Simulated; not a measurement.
Base system: ZrO2 (space group P4_2/nmc, No. 137; a = 3.621 Å, c = 5.284 Å).

(Cell as relaxed with PBE.)

Levels (PAW, earlier PAW set): PBE (420 eV, no spin-orbit coupling); r2SCAN (500 eV, scalar-relativistic without spin-orbit coupling).

Each level relaxes its own structure.

```
base                      PBE    r2SCAN
-------------------  --------  --------
volume per atom      11.55 Å³  11.30 Å³
lattice parameter a   3.621 Å   3.601 Å
band gap              4.04 eV   4.60 eV
```

One thing is altered: every Zr is replaced by Sr; the structure is relaxed again.

```csv
quantity,PBE,r2SCAN
band gap,zero,___
volume per atom,16.97 Å³,___
space group,I4/mmm (No. 139),___
```

Task: Given the PBE results, estimate those of r2SCAN.

Result: 
- band gap, r2SCAN: zero
- volume per atom, r2SCAN: 14.42 Å³
- space group, r2SCAN: I4/mmm (No. 139)

PBE's volume per atom lies 2.558 Å³ above r2SCAN's (17.7 %); the two agree on the band gap and space group. The two levels end in clearly different cell shapes (a soft spacing or a collapse), which may drive these differences. Neither level is exact; r2SCAN is the comparison here, not a measurement.

Other magnetic orders, which the real material may have, were not ruled out. Stability against distortions was not tested. Spin-polarised in the final run: PBE SrO2; the other runs are not. This is not the structure that ZrO2 has at room temperature and ambient pressure.
